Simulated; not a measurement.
## CaF2, carrier doping

Base system: CaF2 in the fluorite structure (space group Fm-3m, No. 225; a = 5.511 Å).

Carriers are added at fixed cell with a uniform background; the Fermi–Dirac width is that of 300 K. All runs are without spin polarisation and keep the ideal fluorite sites, so the carriers stay spread over the crystal; in real CaF2, holes trap themselves on pairs of fluorine atoms, which these cells can't show.

Level of theory: DFT with PBE, PAW potentials and a 420 eV plane-wave cutoff, no spin-orbit coupling.

Candidates:
(a) holes 1.0×10^21 cm⁻³
(b) holes 1.0×10^22 cm⁻³
(c) holes 7.0×10^21 cm⁻³
(d) electrons 7.0×10^21 cm⁻³

Base values:

The gap between the host's bands comes out as 7.14 eV.

Q: Order them by gap between the host's bands, highest first.

A: (b) holes 1.0×10^22 cm⁻³ (7.96 eV), (c) holes 7.0×10^21 cm⁻³ (7.71 eV), (a) holes 1.0×10^21 cm⁻³ (7.22 eV), (d) electrons 7.0×10^21 cm⁻³ (6.76 eV)

Carriers are added with a uniform compensating background; total energy and stress of such cells depend on the potential's zero and are not compared; many-body gap narrowing is missing at this level. Whether these cells are dynamically stable was not tested.
